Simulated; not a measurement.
Input:

Host crystal: monolayer 1H MoS2, with a band gap (PBE, scalar-relativistic without spin-orbit coupling).

End structure of O on monolayer 1H MoS2, one in a 3x3 cell, started at the site 'bridge S-S (span 3.2 Å)':

```yaml
crystal:
  lattice:
    - [9.55396, 0.00000, 0.00000]
    - [-4.77698, 8.27397, 0.00000]
    - [0.00000, 0.00000, 22.50000]
  atoms:
    - { symbol: Mo, position: [0.11579, 0.22379, 0.49950] }
    - { symbol: Mo, position: [0.11146, 0.55472, 0.50014] }
    - { symbol: Mo, position: [0.11147, 0.88854, 0.50014] }
    - { symbol: Mo, position: [0.44445, 0.22068, 0.50000] }
    - { symbol: Mo, position: [0.44444, 0.55556, 0.50000] }
    - { symbol: Mo, position: [0.44528, 0.88854, 0.50014] }
    - { symbol: Mo, position: [0.77621, 0.22379, 0.49950] }
    - { symbol: Mo, position: [0.77932, 0.55556, 0.50000] }
    - { symbol: Mo, position: [0.77622, 0.88423, 0.49950] }
    - { symbol: S, position: [0.22296, 0.11081, 0.56969] }
    - { symbol: S, position: [0.22296, 0.44395, 0.56969] }
    - { symbol: S, position: [0.22274, 0.77727, 0.56957] }
    - { symbol: S, position: [0.55605, 0.11081, 0.56969] }
    - { symbol: S, position: [0.55607, 0.44393, 0.56933] }
    - { symbol: S, position: [0.55606, 0.77704, 0.56969] }
    - { symbol: S, position: [0.88941, 0.11061, 0.56538] }
    - { symbol: S, position: [0.88919, 0.44395, 0.56969] }
    - { symbol: S, position: [0.88920, 0.77704, 0.56969] }
    - { symbol: S, position: [0.22361, 0.10959, 0.43015] }
    - { symbol: S, position: [0.22361, 0.44582, 0.43015] }
    - { symbol: S, position: [0.22274, 0.77726, 0.43086] }
    - { symbol: S, position: [0.55419, 0.10960, 0.43015] }
    - { symbol: S, position: [0.55607, 0.44394, 0.43079] }
    - { symbol: S, position: [0.55419, 0.77639, 0.43016] }
    - { symbol: S, position: [0.88940, 0.11061, 0.43145] }
    - { symbol: S, position: [0.89041, 0.44582, 0.43015] }
    - { symbol: S, position: [0.89041, 0.77639, 0.43015] }
    - { symbol: O, position: [0.88941, 0.11061, 0.63144] }
```

Slab: 28 atoms; k 2x2x1, smearing 0.01 eV, dipole-corrected; 1 atoms held, the rest relaxed; held to the part of the start's symmetry that mesh and held atoms allow; spin-polarised, no spin-orbit, no U, no dispersion correction. The starting moment vanished. At the end it is bonded to S. In PBE it is, or lies within 0.03 eV of, the lowest of the starts that converged.

A negative adsorption energy means that the adsorbate is more stable on the surface than in its reference.

Problem. Estimate the adsorption energy against ½ O2(g) that PBE returns for this input.

Solution. -0.48 eV

Problem. Give the change of the step from the bottom to the top vacuum level, against the clean slab at the level PBE.

Solution. 0.49 eV
